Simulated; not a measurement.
Symmetric slabs, relaxed from ideal cuts in 1x1 cells, of elemental solids: work function (eV) by functional, in the program (plane waves, PAW). All structures are PBE's; the other columns are single points with references at the same level. No spin-orbit coupling, Hubbard U or dispersion.

```json
[
 {"system": "fcc Ir (311), ideal cut with outer spacing 1.17 Å", "PBE": "5.30", "LDA": "5.65", "PBEsol": "5.41", "RPBE": "5.14", "r2SCAN": "5.35"},
 {"system": "fcc Au (331), ideal cut with outer spacing 0.95 Å", "PBE": "5.02", "LDA": "5.43", "PBEsol": "5.15", "RPBE": "4.84", "r2SCAN": "5.02"},
 {"system": "hcp Be (33-61), ideal cut with outer spacing 0.19 Å", "PBE": "4.23", "LDA": "4.40", "PBEsol": "4.28", "RPBE": "4.14", "r2SCAN": "4.22"},
 {"system": "hcp Cd (11-23), ideal cut with outer spacing 0.59 Å", "PBE": "3.93", "LDA": "4.28", "PBEsol": "4.05", "RPBE": "3.77", "r2SCAN": "3.98"},
 {"system": "hcp Mg (30-32), ideal cut with outer spacing 0.87 Å", "PBE": "3.65", "LDA": "3.78", "PBEsol": "3.69", "RPBE": "3.58", "r2SCAN": "3.71"},
 {"system": "fcc La (320), ideal cut with outer spacing 0.73 Å", "PBE": "2.82", "LDA": "3.03", "PBEsol": "2.87", "RPBE": "2.69", "r2SCAN": "2.80"},
 {"system": "hcp Re (11-22), ideal cut with outer spacing 1.18 Å", "PBE": "4.53", "LDA": "4.84", "PBEsol": "4.63", "RPBE": "4.39", "r2SCAN": "4.54"},
 {"system": "hcp Ti (10-12), ideal cut with outer spacing 0.57 Å", "PBE": "3.54", "LDA": "3.77", "PBEsol": "3.61", "RPBE": "3.41", "r2SCAN": "3.54"},
 {"system": "fcc Ni, ferromagnetic (221), ideal cut with outer spacing 0.59 Å", "PBE": "4.75", "LDA": "5.14", "PBEsol": "4.87", "RPBE": "4.57", "r2SCAN": "–"},
 {"system": "fcc Pb (311), ideal cut with outer spacing 1.52 Å", "PBE": "3.83", "LDA": "4.14", "PBEsol": "3.91", "RPBE": "3.69", "r2SCAN": "3.91"},
 {"system": "hcp Be (31-42), ideal cut with outer spacing 0.17 Å", "PBE": "4.68", "LDA": "4.86", "PBEsol": "4.73", "RPBE": "4.60", "r2SCAN": "4.70"},
 {"system": "fcc Ir (321), ideal cut with outer spacing 0.52 Å", "PBE": "5.07", "LDA": "5.42", "PBEsol": "5.18", "RPBE": "4.91", "r2SCAN": "5.08"}
]
```

The rows are a random draw from the class, without slabs that broke up, higher cuts of a face and adsorbates that left their site. Mean shift from PBE over these rows: LDA 0.28 eV (from 0.13 to 0.41, 12 rows); PBEsol 0.09 eV (from 0.04 to 0.12, 12 rows); RPBE -0.13 eV (from -0.18 to -0.07, 12 rows); r2SCAN 0.02 eV (from -0.02 to 0.08, 11 rows).

The program is a code for electronic structure.
